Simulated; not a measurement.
The work function (top / bottom face where they differ) in a series of structures.

Cell A: a slab of Ru (hcp, P6₃/mmc) cut along (0001), 18 atoms, hexagonal cell of 4.71 Å (19.2 Å²), symmetry P-3m1, 10.6 Å thick under 16 Å of vacuum, in-plane vectors held at the crystal's; planes from bottom to top: Ru3 × 6; all atoms within 0.5 Å of the crystal's sites, so no reconstruction; spin state with PBE: run without spin, k-point mesh 11×11×1.
```
Ru
1.0
    4.71429     0.00000     0.00000
    2.35714     4.08269     0.00000
    0.00000     0.00000    26.78776
Ru
18
Direct
  0.00000   0.33333   0.30240
  0.00000   0.00000   0.37930
  0.00000   0.33333   0.45952
  0.00000   0.00000   0.54048
  0.00000   0.33333   0.62070
  0.00000   0.00000   0.69760
  0.33333   0.66667   0.30240
  0.33333   0.33333   0.37930
  0.33333   0.66667   0.45952
  0.33333   0.33333   0.54048
  0.33333   0.66667   0.62070
  0.33333   0.33333   0.69760
  0.66667   0.00000   0.30240
  0.66667   0.66667   0.37930
  0.66667   0.00000   0.45952
  0.66667   0.66667   0.54048
  0.66667   0.00000   0.62070
  0.66667   0.66667   0.69760
```

Cell B: a slab of Ru (hcp, P6₃/mmc) cut along (0001), 20 atoms, hexagonal cell of 4.71 Å (19.2 Å²), symmetry P31m, 13.8 Å thick under 16 Å of vacuum, in-plane vectors held at the crystal's; planes from bottom to top: Ru3 × 6 | N × 2; added, foreign or displaced atoms, above the top plane: N2 bound through N to 1 Ru at 1.98 Å; spin state with PBE: run without spin, k-point mesh 11×11×1.
```xyz
20
Lattice="4.7143 0.0000 0.0000 2.3571 4.0827 0.0000 0.0000 0.0000 29.9357" Properties=species:S:1:pos:R:3 pbc="T T T"
Ru     0.7858     1.3609     8.0992
Ru     0.0000     0.0000    10.1535
Ru     0.7875     1.3609    12.3095
Ru     0.0000     0.0000    14.4655
Ru     0.7732     1.3609    16.6223
Ru     0.0000     0.0000    18.6583
Ru     3.1428     2.7217     8.0992
Ru     2.3571     1.3609    10.1686
Ru     3.1420     2.7203    12.3095
Ru     2.3571     1.3609    14.4930
Ru     3.1491     2.7327    16.6223
Ru     2.3571     1.3609    18.8159
Ru     5.5000     4.0828     8.0992
Ru     4.7143     2.7218    10.1535
Ru     5.4991     4.0842    12.3095
Ru     4.7143     2.7218    14.4655
Ru     5.5063     4.0718    16.6223
Ru     4.7143     2.7218    18.6583
N      2.3571     1.3609    20.7925
N      2.3571     1.3609    21.9137
```

Cell C: a slab of Ru (hcp, P6₃/mmc) cut along (0001), 20 atoms, hexagonal cell of 4.71 Å (19.2 Å²), symmetry P31m, 13.8 Å thick under 16 Å of vacuum, in-plane vectors held at the crystal's; planes from bottom to top: Ru3 × 6 | C | O; added, foreign or displaced atoms, above the top plane: CO bound through C to 1 Ru at 1.89 Å; spin state with PBE: run without spin, k-point mesh 11×11×1.
```yaml
crystal:
  lattice:
    - [4.71429, 0.00000, 0.00000]
    - [2.35714, 4.08269, 0.00000]
    - [0.00000, 0.00000, 29.86507]
  atoms:
    - { symbol: Ru, position: [0.00004, 0.33333, 0.27107] }
    - { symbol: Ru, position: [0.00000, 0.00000, 0.33987] }
    - { symbol: Ru, position: [0.00042, 0.33333, 0.41215] }
    - { symbol: Ru, position: [0.00000, 0.00000, 0.48417] }
    - { symbol: Ru, position: [0.99521, 0.33333, 0.55639] }
    - { symbol: Ru, position: [0.00000, 0.00000, 0.62510] }
    - { symbol: Ru, position: [0.33333, 0.66663, 0.27107] }
    - { symbol: Ru, position: [0.33333, 0.33333, 0.34044] }
    - { symbol: Ru, position: [0.33333, 0.66625, 0.41215] }
    - { symbol: Ru, position: [0.33333, 0.33333, 0.48553] }
    - { symbol: Ru, position: [0.33333, 0.67146, 0.55639] }
    - { symbol: Ru, position: [0.33333, 0.33333, 0.62983] }
    - { symbol: Ru, position: [0.66663, 0.00004, 0.27107] }
    - { symbol: Ru, position: [0.66667, 0.66667, 0.33987] }
    - { symbol: Ru, position: [0.66625, 0.00042, 0.41215] }
    - { symbol: Ru, position: [0.66667, 0.66667, 0.48417] }
    - { symbol: Ru, position: [0.67146, 0.99521, 0.55639] }
    - { symbol: Ru, position: [0.66667, 0.66667, 0.62510] }
    - { symbol: C, position: [0.33333, 0.33333, 0.69317] }
    - { symbol: O, position: [0.33333, 0.33333, 0.73196] }
```

Computed with an electronic-structure code (plane waves, PAW), its PAW set soft_1, cutoff 420 eV, 500 eV for r2SCAN. The structures are at rest with PBE, within the held lattices; other levels are single points on them. Neutral cells; Fermi-Dirac smearing of at most 0.10 eV in the solids, energies taken to zero width. The lattices are those relaxed with PBE, so at other levels the solids can be strained, which adds to the spread. Larger cells are relaxed from a start prepared with the learned potential CHGNet till forces fall under 0.03 eV/Å, which some starts already meet. The structures are the rest points that the relaxations reached, not proven lowest. The d electrons get no Hubbard U. No correction for cell size. Spin-orbit coupling is left out. A dispersion term ran beside these levels; it doesn't touch the electrons. Vacuum level less Fermi level; the slabs are metallic.

Question: Give the work function (top / bottom face where they differ) (eV) at the level PBE, cell by cell.

Answer: 
```json
[
 {"system": "A", "PBE": "4.99"},
 {"system": "B", "PBE": "5.35 / 4.99"},
 {"system": "C", "PBE": "5.88 / 4.99"}
]
```

With PBE the top face's value is lowest for A and highest for C.

Question: And at the other levels?

Answer: 
```
cell       r2SCAN
----  -----------
A            5.00
B     5.32 / 5.00
C     5.99 / 5.00
```

With r2SCAN the top face's value is lowest for A and highest for C.

The program is a code for electronic structure.
